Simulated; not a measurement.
Input:

End structure of H on the unreconstructed (101) (indexed on the two-atom tetragonal cell) surface of TiAl (top plane Al + Ti), one in a 2x1 cell, started at the site 'hollow Al-Ti-Ti over Al at depth 4.7 Å':

```xyz
17
Lattice="5.6510 0.0000 0.0000 0.0000 4.9523 0.0000 0.0000 0.0000 26.0000" Properties=species:S:1:pos:R:3 pbc="T T T"
Al     0.0000     3.2727     9.4538
Al     2.8255     3.2727     9.4538
Ti     1.4127     0.8065     9.5916
Ti     4.2382     0.8065     9.5916
Al     0.0000     1.7228    11.8277
Al     2.8255     1.7228    11.8277
Ti     1.4127     4.1996    11.8549
Ti     4.2382     4.1996    11.8549
Al     0.0000     0.1232    14.1756
Al     2.8255     0.1325    14.1582
Ti     1.4126     2.6067    14.1543
Ti     4.2384     2.6067    14.1543
Al     0.0000     3.5300    16.5318
Al     2.8255     3.5337    16.5437
Ti     1.4454     1.0278    16.4108
Ti     4.2056     1.0278    16.4108
H      2.8255     1.8237    17.4986
```

Set-up: 17 atoms, 7.1 Å thick at the start under the adsorbate (thin: gaps and levels are the slab's own); mesh 5x6x1; 0.1 eV smearing; dipole correction on; single point; on the structure that PBE left; no spin, no spin-orbit, no U, no dispersion correction.

More negative is more strongly bound.

Estimate the change of the work function that r2SCAN, at the PBE geometry returns for this input.

-0.022 eV

By how much does the step between the vacuum levels (top less bottom) change from the same slab when clean, with r2SCAN, at the PBE geometry?

-0.020 eV

Estimate the adsorption energy against ½ H2(g) at the same level that r2SCAN, at the PBE geometry returns for this input.

-1.02 eV

Predict the work function of the top face from r2SCAN, at the PBE geometry.

4.35 eV
